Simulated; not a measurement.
What uniaxial strain ε_xx = −2.25 % does to LiNbO3

The parent structure is LiNbO3 (space group R3c, No. 161).

```
LiNbO3
1.0
    2.53373     1.46285     4.56243
   -2.53373     1.46285     4.56243
    0.00000    -2.92570     4.56243
Li Nb O
2 2 6
Direct
  0.28114   0.28114   0.28114
  0.78114   0.78114   0.78114
  0.99752   0.99752   0.99752
  0.49752   0.49752   0.49752
  0.10552   0.36572   0.71719
  0.71719   0.10552   0.36572
  0.36572   0.71719   0.10552
  0.21719   0.86572   0.60552
  0.86572   0.60552   0.21719
  0.60552   0.21719   0.86572
```

Cartesian axes are those of the cell as printed.

Modification: the cell is compressed by 2.25 % along x with no lateral relaxation, atoms relaxed at fixed cell.

The values are results of DFT with LDA, PAW potentials and a 420 eV plane-wave cutoff, spin-orbit coupling left out, not measurements. Settings: 8×8×8 k-points, 0.05 eV Fermi–Dirac smearing.

| quantity | base | changed | shift |
|---|---|---|---|
| volume per atom | 10.15 Å³ | 9.92 Å³ | -0.23 Å³ |
| space group | R3c (No. 161) | Cc (No. 9) | – |
| shortest interatomic distance | 1.880 Å | 1.868 Å | -0.012 Å |
| energy relative to the base (free energy F) | 0 meV/atom | +3.6 meV/atom | +3.6 meV/atom |
| pressure (mean of the normal stresses, compression positive) | 0.00 GPa | 2.95 GPa | +2.956 GPa |
| band gap (upper bounds in both cells: the band edges are sampled only on the mesh and the band path) | 3.50 eV | 3.49 eV | -0.016 eV |
| largest internal atomic displacement | – | 0.030 Å | – |
| stress (xx, yy, zz, yz, xz, xy; compression positive) | – | (5.18, 1.71, 1.97, 0.09, 0.00, 0.00) GPa | – |

Cost of the whole job for the changed cell (relaxation, final SCF and bands): around 12 core-minutes (rough).

No phonon test of stability was made.
